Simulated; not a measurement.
**A computed series for WN: alloy series**

Consider WN (space group P-6m2, No. 187; a = 2.843 Å, c = 2.875 Å).

The other end (x = 1) is CrN (space group P-6m2, No. 187; non-magnetic): 7.80 Å³/atom, gap zero; this end may not be an ambient phase.

Cr replaces a fraction x of W; each row is one arrangement (x, atoms in the cell, starting space group or random), fully relaxed.

Levels (PAW): PBEsol (420 eV, scalar-relativistic without spin-orbit coupling); PBEsol+SOC (420 eV, noncollinear with spin-orbit coupling).

Pressures by level, all at the geometries relaxed with PBEsol:

```json
[
 {"case": "base", "PBEsol": "0.0 GPa", "PBEsol+SOC": "0.1 GPa"},
 {"case": "x(Cr) = 0.75, 8 atoms, C2", "PBEsol": "0.0 GPa", "PBEsol+SOC": "-0.1 GPa"},
 {"case": "x(Cr) = 0.75, 8 atoms, Pmm2", "PBEsol": "0.0 GPa", "PBEsol+SOC": "-0.1 GPa"}
]
```

The k-mesh was thinned below the usual density for a cell of low symmetry. Some levels are single points on a geometry relaxed with another level. The spin-orbit shifts are approximate. These are small ordered cells, not random alloys; other orderings at the same x differ. No symmetry-breaking start was tried, so stability is untested. Starting moments died away for x(Cr) = 0.75, 8 atoms, C2, W → Cr and x(Cr) = 0.75, 8 atoms, Pmm2; a magnetic solution may still exist.
